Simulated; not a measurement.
Starting structure for the (322) surface of fcc Pt in its 1x1 cell, outermost plane spacing 0.48 Å in the ideal cut.

```
CELL_PARAMETERS angstrom
      2.80721     0.00000     0.00000
      0.00000    11.57444     0.00000
      0.00000     0.00000    26.50000
ATOMIC_POSITIONS crystal
  Pt 0.50000 0.20588 0.30924
  Pt 0.00000 0.41176 0.32741
  Pt 0.50000 0.61765 0.34558
  Pt 0.00000 0.82353 0.36375
  Pt 0.50000 0.02941 0.38191
  Pt 0.00000 0.23529 0.40008
  Pt 0.50000 0.44118 0.41825
  Pt 0.00000 0.64706 0.43641
  Pt 0.50000 0.85294 0.45458
  Pt 0.00000 0.05882 0.47275
  Pt 0.50000 0.26471 0.49092
  Pt 0.00000 0.47059 0.50908
  Pt 0.50000 0.67647 0.52725
  Pt 0.00000 0.88235 0.54542
  Pt 0.50000 0.08824 0.56359
  Pt 0.00000 0.29412 0.58175
  Pt 0.50000 0.50000 0.59992
  Pt 0.00000 0.70588 0.61809
  Pt 0.50000 0.91176 0.63625
  Pt 0.00000 0.11765 0.65442
  Pt 0.50000 0.32353 0.67259
  Pt 0.00000 0.52941 0.69076
```

Calculation: PBE (plane waves to 420 eV, PAW).

Model: 22-atom slab, 10.1 Å thick at the start (thin: gaps and levels are the slab's own), 13x4x1 mesh, Fermi-Dirac 0.1 eV, dipole correction, all atoms relaxed; held to the start's symmetry, so lower structures may exist; no spin, no spin-orbit, no U.

### Question
Which atoms move most when this structure relaxes, how far, and what energy is gained?

### Answer
the energy falls by 0.39 eV. Moves over a fifth of the largest (Å, atoms counted from 1):

```
atom    Δx     Δy     Δz
----  ----  -----  -----
Pt1   0.00   0.25   0.18
Pt22  0.00  -0.25  -0.18
Pt2   0.00   0.18   0.03
Pt21  0.00  -0.18  -0.03
Pt5   0.00   0.00  -0.17
Pt18  0.00   0.00   0.17
Pt3   0.00   0.10   0.01
Pt20  0.00  -0.10  -0.01
Pt6   0.00  -0.02   0.08
Pt17  0.00   0.02  -0.08
```

Path of the relaxation:

```
step  E − E_final (eV)  largest force component (eV/Å)
----  ----------------  ------------------------------
1                0.393                           0.780
2                0.079                           0.577
3                0.009                           0.071
4                0.003                           0.048
5                0.000                           0.012
```
